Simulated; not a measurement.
## Carrier properties of Mg2Ge under load (space group I4/mmm)

Given:

```
CELL_PARAMETERS angstrom
      0.00000     3.13963     3.19924
      3.13963     0.00000     3.19924
      3.13963     3.13963     0.00000
ATOMIC_POSITIONS crystal
  Mg 0.75000 0.75000 0.75000
  Mg 0.25000 0.25000 0.25000
  Ge 0.00000 0.00000 0.00000
```

Method: r2SCAN with spin-orbit coupling, rigid bands (plane waves, PAW). Condition of this run: biaxial stress xx = yy = 2 GPa (compression positive) (the target of the relaxation). Geometry: cell and atoms relaxed with r2SCAN, then loaded as said.

band gap: 0.30 eV
electron conductivity mass (300 K, dilute): 0.30 (x), 0.30 (y), 0.22 (z) mₑ
hole conductivity mass (300 K, dilute): 0.40 (x), 0.40 (y), 0.51 (z) mₑ
effective density of states N_c (300 K): 7.8e18 cm⁻³
effective density of states N_v (300 K): 1.0e19 cm⁻³
density-of-states mass, electrons: 0.46 mₑ
density-of-states mass, holes: 0.55 mₑ
Seebeck coefficient, n-type 1e19 cm⁻³, 300 K: -207 μV/K
Seebeck coefficient, p-type 1e19 cm⁻³, 300 K: 298 μV/K
best p-type power factor at 300 K for τ = 10 fs (best axis; densities from 1e16 to 1e21 cm⁻³ tried, whether or not they can be reached): 14.2 μW/(cm·K²) at 3e20 cm⁻³

Rigid bands; masses and Seebeck coefficients take one relaxation time τ for all states and one kind of carrier; polarons and phonon drag are left out.
